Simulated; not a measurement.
**BaF2: pressure 10 GPa**

Base system: BaF₂ (space group Pnma, No. 62; a = 6.643 Å, b = 4.013 Å, c = 7.857 Å; the cotunnite-type high-pressure form, relaxed here at zero pressure; the ambient phase is cubic fluorite).

One thing is altered: cell and atoms relaxed at a pressure of 10 GPa.

Computed with PBEsol (PAW; 420 eV plane waves; without spin-orbit coupling). Γ-centred 4×7×4 mesh, Fermi–Dirac width 0.05 eV.

```csv
quantity,base,changed,shift
volume per atom,17.46 Å³,15.39 Å³,-2.07 Å³
density,5.56 g/cm³,6.31 g/cm³,+0.75 g/cm³
enthalpy H = E + PV relative to the base's energy,–,+1.02 eV/atom,–
band gap,7.06 eV,7.20 eV,+0.14 eV
gap character,direct at Γ,direct at Γ,–
width of the top valence band,0.24 eV,0.22 eV,-0.02 eV
"valence-band top at Γ (three highest levels, from the VBM)","0.00, -0.06, -0.06 eV","0.00, -0.02, -0.05 eV",–
```

Load acts through the strain it causes; cell and atoms are relaxed under it. Stability against distortions was not tested. Competing phases, fluorite among them, were not computed.
